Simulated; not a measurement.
## Short convergence ladders for TiCd (P4/nmm, 4 atoms in the cell)

```yaml
crystal:
  lattice:
    - [2.90254, 0.00000, 0.00000]
    - [0.00000, 2.90254, 0.00000]
    - [0.00000, 0.00000, 9.05925]
  atoms:
    - { symbol: Ti, position: [0.00000, 0.50000, 0.39127] }
    - { symbol: Ti, position: [0.50000, 0.00000, 0.60873] }
    - { symbol: Cd, position: [0.00000, 0.50000, 0.86667] }
    - { symbol: Cd, position: [0.50000, 0.00000, 0.13333] }
```

Base method: LDA (PW92), default PAW files made with PBE (plane waves).

Base settings: basis.ecutwfc = 420 eV; kpoints.mp_grid.grid = 11 11 4; hamiltonian.xc = lda; hamiltonian.pseudopotentials = {kind: paw} (the program's default PAW files); scf.occupations.method = fermi_dirac; scf.occupations.width = 0.1 eV.

Core times come from one kind of shared machine, to one figure; runs under 30 s give none.

**Zone-centre phonons against the cutoff**

In this ladder: phonons.method = dfpt.

The mesh stays at the base's, so the ladder's end is converged at best in this setting alone.

Frequencies are those of the unrelaxed cell, without the LO-TO term of polar crystals.

Only quantities that move along the ladder and can be compared are tabulated.

| basis.ecutwfc | highest zone-centre frequency (cm⁻¹) | lowest optical frequency (cm⁻¹) |
|---|---|---|
| 210 eV | 302.0 | 106.6 |
| 250 eV | 244.2 | 52.5 |
| 295 eV | 234.9 | 50.8 |
| 420 eV | 240.7 | 52.3 |
| 630 eV | 240.6 | 52.3 |

Coarsest basis.ecutwfc that holds the lowest optical frequency within 5 cm⁻¹ of the last step, with all finer ones: 250 eV; the step before is off by 54 cm⁻¹.

Coarsest basis.ecutwfc that holds the highest zone-centre frequency within 1 cm⁻¹ of the last step, with all finer ones: 420 eV; the step before is off by 5.7 cm⁻¹.

**Zone-centre phonons against the mesh**

In this ladder: phonons.method = dfpt.

Frequencies are those of the unrelaxed cell, without the LO-TO term of polar crystals.

Only quantities that move along the ladder and can be compared are tabulated.

```csv
kpoints.mp_grid.grid,highest zone-centre frequency (cm⁻¹),lowest optical frequency (cm⁻¹),core time / last (rough)
3 3 1,246.7,47.8,–
4 4 2,229.2,50.8,–
5 5 2,244.3,51.7,0.03
6 6 2,245.9,50.3,0.03
7 7 3,241.7,51.3,0.04
17 17 6,242.0,52.1,1
```

Coarsest kpoints.mp_grid.grid that holds the highest zone-centre frequency within 10 cm⁻¹ of the last step, with all finer ones: 5 5 2, at about 0.03 of the last step's time; the step before is off by 13 cm⁻¹.

State of the lowest optical frequency at the end of the ladder: levelled off. The base's 11 11 4 mesh gives 52.3 cm⁻¹ at the same cutoff (420 eV, in the table against the cutoff), close to the 52.1 cm⁻¹ at 17 17 6.

**The force threshold of a relaxation**

On TiCd (P4mm, 4 atoms in the cell): one atom moved by 0.15 angstrom.

In this ladder: relax = atoms.

The mesh stays at the base's, so the ladder's end is converged at best in this setting alone.

Only quantities that move along the ladder and can be compared are tabulated.

```csv
relax.f_tol,free energy less the last step's (meV/atom),largest force left (eV/Å),relaxation steps,core time / last (rough)
0.2 eV/Å,0.22,0.0594,3,0.6
0.1 eV/Å,0.24,0.0621,4,0.5
0.05 eV/Å,0.01,0.0148,4,0.7
0.02 eV/Å,0.01,0.0149,4,0.5
0.005 eV/Å,0.00,0.0013,5,0.6
0.001 eV/Å,0.00,0.0000,6,1
```

Coarsest relax.f_tol that holds the largest force left within 0.005 eV/Å of the last step, with all finer ones: 0.005 eV/Å; the step before is off by 0.015 eV/Å.

Coarsest relax.f_tol that holds the free energy within 0.1 meV/atom of the last step, with all finer ones: 0.05 eV/Å; the step before is off by 0.24 meV/atom.

Two neighbours can agree and both be off: 0.2 eV/Å and 0.1 eV/Å differ by 0.02 meV/atom in the free energy, yet lie about 0.24 meV/atom from the last step.

On the base run: the starting cell comes from a database of computed structures (which also holds hypothetical and non-ambient phases and stackings), without a prior relaxation at this level. Its lattice was rescaled by up to half a per cent. Spin polarisation is off. In the base run, with a pressure of about -8 GPa the cell is away from its equilibrium volume at this level.

Keys are those of the program.
